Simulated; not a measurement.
# Element substitutions in LiTaO3

The parent structure is LiTaO3 (space group R3c, No. 161; a = 5.139 Å, c = 13.765 Å (hexagonal axes)).

Each row replaces one element on all its sites; cell and atoms are relaxed.

The values are results of PBEsol (plane waves to 420 eV, PAW, no SOC), earlier PAW set, not measurements.

```json
[
 {"variant": "base", "density": "7.47 g/cm³", "shortest interatomic distance": "191.6 pm", "space group": "R3c (No. 161)"},
 {"variant": "Li → Be", "density": "(withheld)", "shortest interatomic distance": "(withheld)", "space group": "R-3c (No. 167)"},
 {"variant": "O → S", "density": "5.07 g/cm³", "shortest interatomic distance": "234.2 pm", "space group": "R3c (No. 161)"},
 {"variant": "Li → Ho", "density": "10.46 g/cm³", "shortest interatomic distance": "203.1 pm", "space group": "R3c (No. 161)"}
]
```

Q: Some entries are withheld; estimate them.

A: 
- Li → Be, density: 7.91 g/cm³
- Li → Be, shortest interatomic distance: 156.3 pm

The magnetic state is the one reached from the starting moments; the real material's order can differ, and small cells can't hold many antiferromagnetic ones. The 4f electrons are in the valence with no U and their state was not checked, so volumes and moments can be off. No phonon test of stability was made. As relaxed here, TaBeO3, LiTaS3 and HoTaO3 are hypothetical phases, not in the database extracts checked. No Hubbard U is applied, and correlation can decide whether such a compound is a metal.

The program is a first-principles code.
